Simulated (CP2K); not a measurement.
CP2K run on PbTe (I4mm, 2 atoms in the cell): self-consistent single point.

Computed with PBE, GPW, DZVP-MOLOPT-SR-GTH basis, GTH-PBE potentials (GTH_POTENTIALS) (CP2K).

```yaml
crystal:
  lattice:
    - [4.55421, 0.00000, 0.00000]
    - [2.27710, 3.94406, 0.00000]
    - [2.27710, 1.31469, 3.71849]
  atoms:
    - { symbol: Te, position: [0.50776, 0.50776, 0.49224] }
    - { symbol: Pb, position: [0.00000, 0.00000, 0.00000] }
```

Reference input (self-consistent single point, DFT PBE, GPW, DZVP-MOLOPT-SR-GTH basis, GTH-PBE potentials (GTH_POTENTIALS)): CUTOFF = 400 Ry; REL_CUTOFF = 40 Ry; SMEAR/METHOD = FERMI_DIRAC; ELECTRONIC_TEMPERATURE = 580.23 K; KPOINTS/SCHEME = MONKHORST-PACK 3 3 3; XC_FUNCTIONAL = PBE; Te/BASIS_SET = DZVP-MOLOPT-SR-GTH-q6; Te/POTENTIAL = GTH-PBE-q6; Pb/BASIS_SET = DZVP-MOLOPT-SR-GTH-q4; Pb/POTENTIAL = GTH-PBE-q4; METHOD = GPW; EPS_DEFAULT = 1e-11. This run's input differs from it in these lines:

```diff
@@ -40,3 +40,3 @@
     &KPOINTS
-      SCHEME MONKHORST-PACK 3 3 3
+      SCHEME MACDONALD 17 17 17 0.02941176471 0.02941176471 0.02941176471
     &END KPOINTS
```

The program printed (abridged):

```
 SCF WAVEFUNCTION OPTIMIZATION

  Step     Update method      Time    Convergence         Total energy    Change
     1 NoMix/Diag. 0.20E+00      -     0.36319348       -11.8036518334 -1.18E+01
     2 Broy./Diag. 0.20E+00      -     0.01251531       -11.6875493745  1.16E-01
     3 Broy./Diag. 0.20E+00      -     0.09462046       -11.7001736191 -1.26E-02
     4 Broy./Diag. 0.20E+00      -     0.00381868       -11.7907905849 -9.06E-02
     5 Broy./Diag. 0.20E+00      -     0.00586358       -11.7780544900  1.27E-02
     6 Broy./Diag. 0.20E+00      -     0.00062657       -11.7768762314  1.18E-03
   [... 4 lines left out ...]
    11 Broy./Diag. 0.20E+00      -     0.00006750       -11.7645791411 -4.54E-05
    12 Broy./Diag. 0.20E+00      -     0.00000598       -11.7645983529 -1.92E-05
    13 Broy./Diag. 0.20E+00      -     0.00001268       -11.7646044362 -6.08E-06
    14 Broy./Diag. 0.20E+00      -     0.00000072       -11.7646080903 -3.65E-06
  *** SCF run converged in    14 steps ***

  Overlap energy of the core charge distribution:               0.00000000001453
  Self energy of the core charge distribution:                -24.97092569745606
  Core Hamiltonian energy:                                      5.08184211293904
  Hartree energy:                                              10.94301151950621
  Exchange-correlation energy:                                 -2.81853596403511
  Electronic entropic energy:                                  -0.00000006126894
  Fermi energy:                                                 0.15408666251942

  Total energy:                                               -11.76460809030007
  Total energy (extrapolated to T->0):                        -11.76460805966560

                     Mulliken Population Analysis

   [... lines left out ...]

 STRESS| Analytical stress tensor [bar]
 STRESS|                        x                   y                   z
 STRESS|      x        2.64272027414E+04   2.73500816491E+02  -3.86705773543E+02
 STRESS|      y        2.73500816491E+02   2.61114162078E+04  -2.23261658969E+02
 STRESS|      z       -3.86705773543E+02  -2.23261658969E+02   2.62693221279E+04
 STRESS| 1/3 Trace                                             2.62693136924E+04
```

The run converged in 14 iterations. Against the reference run the free energy rises by 26.1 meV/atom, the pressure hardly changes (2.58 to 2.63 GPa), the largest force goes from 0.008 to 0.030 eV/Å and the gap on the mesh goes from 1.889 to 0.712 eV.

The starting cell has typed, rounded lattice constants, without a prior relaxation at this level. Its lattice was rescaled by up to half a per cent. One atom was moved a little off its site on purpose. Spin-orbit coupling is off. Values carry the incompleteness of an atom-centred basis.

Cost on one core of a shared machine: roughly 4 min.
